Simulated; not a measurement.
CoSi2, response to strain and stress

Base system: CoSi2 in a hypothetical AlB2-type structure (space group P6/mmm, No. 191; relaxed with 0.1 eV smearing). Real CoSi2 has the cubic fluorite structure.

```yaml
crystal:
  lattice:
    - [4.11957, 0.00000, 0.00000]
    - [-2.05978, 3.56765, 0.00000]
    - [0.00000, 0.00000, 2.47911]
  atoms:
    - { symbol: Co, position: [0.00000, 0.00000, 0.00000] }
    - { symbol: Si, position: [0.33333, 0.66667, 0.50000] }
    - { symbol: Si, position: [0.66667, 0.33333, 0.50000] }
```

Cartesian axes are those of the cell as printed.

Atoms relax in every strained cell; under biaxial strain the out-of-plane vector relaxes, under stress the whole cell.

All numbers come from PBEsol (PAW; 420 eV plane waves; spin-orbit coupling left out).

| change | pressure | space group | shortest interatomic distance |
|---|---|---|---|
| base | 0.0 GPa | P6/mmm (No. 191) | 2.378 Å |
| biaxial strain +1.61 %, plane normal [001] | -3.3 GPa | P6/mmm (No. 191) | 2.417 Å |
| biaxial strain +2.49 %, plane normal [001] | -4.8 GPa | P6/mmm (No. 191) | 2.438 Å |
| uniaxial strain ε_xx = −5.72 % | (withheld) | (withheld) | (withheld) |
| uniaxial strain ε_xx = +0.94 % | -1.4 GPa | Cmmm (No. 65) | 2.389 Å |
| tensor shear ε_xy = −3.53 % | 0.6 GPa | P2/m (No. 10) | 2.375 Å |

Question: Complete the table.

Answer: 
- uniaxial strain ε_xx = −5.72 %, pressure: 11.0 GPa
- uniaxial strain ε_xx = −5.72 %, space group: Cmmm (No. 65)
- uniaxial strain ε_xx = −5.72 %, shortest interatomic distance: 2.312 Å

Relaxations can't break the symmetry they start with, and stability was not tested. The cell may lie outside the range where this phase exists. Starting moments died away in a run here; a magnetic solution may still exist. No spin polarisation for CoSi2.
